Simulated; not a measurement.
Consider a 16-atom cell of (Cd,Hg)Se started in the zinc blende structure, site fractions Cd 0.500, Hg 0.500, short-range order -0.17 among the nearest mixed sites of the first mixed sublattice (0 is random, a negative value favours unlike neighbours), space group Ima2 at the end, an ordered arrangement that its symmetry holds. Its start:

```
CELL_PARAMETERS angstrom
      0.00000     6.24279     6.24279
      6.24293    -0.00013     6.24292
      6.24293     6.24292    -0.00013
ATOMIC_POSITIONS crystal
  Cd 0.99999 0.99936 0.00067
  Hg 0.00025 0.99975 0.49975
  Cd 0.99969 0.50031 0.00031
  Hg 0.99994 0.50037 0.49975
  Hg 0.49994 0.99975 0.00037
  Hg 0.50025 0.99975 0.49975
  Cd 0.49969 0.50031 0.00031
  Cd 0.49999 0.50067 0.49936
  Se 0.12339 0.12667 0.12326
  Se 0.12414 0.12434 0.62739
  Se 0.12592 0.62596 0.12220
  Se 0.12669 0.62326 0.62667
  Se 0.62669 0.12667 0.12326
  Se 0.62414 0.12739 0.62434
  Se 0.62592 0.62220 0.12596
  Se 0.62339 0.62326 0.62667
```

The mixing enthalpy is taken against the end members in the zinc blende type (which need not be the stable form of CdSe), relaxed in the same cell and mesh.

Computed with PBE (plane waves to 420 eV, PAW). No spin–orbit coupling; with elements this heavy it can move edges by tenths of an eV. Its k-point mesh 4×4×4, Fermi–Dirac width 0.01 eV.

| end member | weight | volume per atom (Å³) | PBE gap (eV) |
|---|---|---|---|
| CdSe | 0.500 | 29.73 | 0.49 |
| HgSe | 0.500 | 30.67 | 0.00 |

Q: Predict the alloy's volume, bond lengths, mixing enthalpy and gap.

A: 
| Quantity | Result |
|---|---|
| volume per atom | 30.21 Å³ |
| Cd–Se bonds (within 1.22 times the sum of covalent radii) | 2.687 Å on average, from 2.685 to 2.688 (16) |
| Hg–Se bonds (within 1.22 times the sum of covalent radii) | 2.708 Å on average, from 2.705 to 2.712 (16) |
| mixing enthalpy per site of the mixed sublattice | 8 meV |
| departure of the mean lattice parameter from Vegard's line | under 0.15 %, inside the noise of the relaxations |
| PBE gap over the mesh and listed points off it | closed or nearly so |
